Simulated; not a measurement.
Functionals compared on the (11-20) surface of TiB2 in its 1x1 cell (cut with top plane 2 B + Ti, bottom plane 2 B + Ti), outermost plane spacing 1.52 Å in the ideal cut, in the program (plane waves, PAW). The structure was relaxed with PBE; the other rows are single points on it, each with its references at the same level. Cutoff 420 eV (500 eV for r2SCAN).

Set-up: 24 atoms, B16Ti8, 10.6 Å thick at the start; mesh 12x7x1; 0.1 eV smearing; dipole correction on; all atoms relaxed; start symmetry kept, larger cells not searched; no spin, no spin-orbit, no U. These notes are the PBE run's.

```
functional  surface energy (J/m²)  work function of the top face (eV)          rough cost of the single point
----------  ---------------------  ----------------------------------  --------------------------------------
PBE                          4.06                                4.67                                       –
LDA                          4.64                                4.93            very roughly 50 core-seconds
PBEsol                       4.42                                4.73            very roughly 60 core-seconds
RPBE                          [?]                                 [?]  about 50 core-seconds (a rough figure)
r2SCAN                       4.20                                4.76           very roughly 100 core-seconds
```

Problem. What belongs in the gaps?

Solution. 
- RPBE, surface energy (J/m²): 3.79
- RPBE, work function of the top face (eV): 4.55

The program is a first-principles code.
